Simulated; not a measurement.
The starting structures come from a database of crystals and need not be the phases stable at ambient conditions.

By PBEsol, the system below comes out a metal.

Number of open channels of spin up (imposed ferromagnetic order) at the Fermi level over the two-dimensional zone of Mn₃AlC (Pm-3m, anti-perovskite, not sure to be the ambient phase, 5 atoms a cell, 12.4 Å³ an atom, -21 GPa at this level), current along the normal of (001), in fractions of the in-plane reciprocal vectors; no spin-orbit coupling.

All values below come from PBEsol (plane waves, PAW).

```
|999900000000000000000999|
|999500000000000000000599|
|995500000000000000000559|
|000000000000000000000000|
|000000000000000000000000|
|000000000000000000000000|
|000000000000000000000000|
|000000000000000000000000|
|000000000000000000000000|
|000000000000000000000000|
|000000000000000000000000|
|000000000000900000000000|
|000000000000000000000000|
|000000000000000000000000|
|000000000000000000000000|
|000000000000000000000000|
|000000000000000000000000|
|000000000000000000000000|
|000000000000000000000000|
|000000000000000000000000|
|995500000000000000000559|
|999500000000000000000599|
|999900000000000000000999|
|999900000000000000000999|
```
Scale: ten equal steps from 0 (start of '0') to 2 (end of '9'), in the order '0123456789'; x runs from -0.500 to 0.458, y from -0.500 (bottom) to 0.458 (top).

Q: The cell's area is 15.69 Å². Estimate the mean number of channels and the conductance per area of one spin.

A: Mean 0.15 channels, 91 % of the zone closed; G/A = 3.874 × 10⁻⁵ S × 0.15 / 15.69 Å² = 0.037 × 10¹⁵ S/m².
